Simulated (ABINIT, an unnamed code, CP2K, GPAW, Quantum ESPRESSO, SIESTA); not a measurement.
# Code comparison for Tl (P6_3/mmc, 2 atoms in the cell)

Self-consistent single point.

```yaml
crystal:
  lattice:
    - [3.56519, 0.00000, 0.00000]
    - [-1.78259, 3.08754, 0.00000]
    - [0.00000, 0.00000, 5.75610]
  atoms:
    - { symbol: Tl, position: [0.33333, 0.66667, 0.25000] }
    - { symbol: Tl, position: [0.66667, 0.33333, 0.75000] }
```

All programs got the same cell, k-point mesh and kind of occupations (in the unnamed code's words: kpoints.mp_grid.grid = 9 9 5; scf.occupations.method = fermi_dirac; scf.occupations.width = 0.05 eV); potentials, basis and cutoffs are each program's usual ones.

| code | model | pressure (GPa) | k-points | cutoff |
|---|---|---|---|---|
| ABINIT | PBE, norm-conserving pseudopotentials (PseudoDojo nc-sr-05 PBE standard) | -0.23 | 36 | 30 Ha |
| GPAW | PBE, GPAW PAW datasets PBE (gpaw-data 1.0.1) | -0.46 | 36 | 550 eV |
| Quantum ESPRESSO | PBE, PseudoDojo standard norm-conserving (PBE) pseudopotentials | -0.23 | 36 | 65 Ry |
| SIESTA | GGA PBE, numerical atomic orbitals DZP, PseudoDojo PBE standard norm-conserving potentials (rewritten from UPF to PSML) | -0.33 | 203 | grid 400 Ry |
| CP2K | PBE, GPW, DZVP-MOLOPT-SR-GTH basis, GTH-PBE potentials (GTH_POTENTIALS) | 0.39 | 203 | grid 500 Ry |
| unnamed code | PBE, PAW files | -0.13 | 36 | 420 eV |

The spread over the programs that give each value: pressure within 0.85 GPa.

The starting cell comes from a database of computed structures (which also holds hypothetical and non-ambient phases and stackings), without a prior relaxation at this level. Its lattice was rescaled by a random factor within 2.5 % of one. On the unnamed code's run: Spin-orbit coupling is off.

Why do the programs differ, and what cannot be compared?

Differences of this kind can come from the potentials, where these differ, and from what each basis and cutoff leave unconverged. The zero of total energies and Fermi levels follows the potentials and each program's conventions, so they are not compared here. SIESTA and CP2K use small atom-centred bases, whose incompleteness enters pressures, forces and empty levels differently from a plane-wave cutoff. The unnamed code's pressure is given at a fixed set of plane waves, as the other plane-wave codes print theirs. The programs reduce the same mesh by symmetry to different extents, which changes the work and not the result.

Left out of this page: Elk and FLEUR (not drawn, or without a comparable value).

The unnamed code is a first-principles code.

Keys are those of the unnamed code.
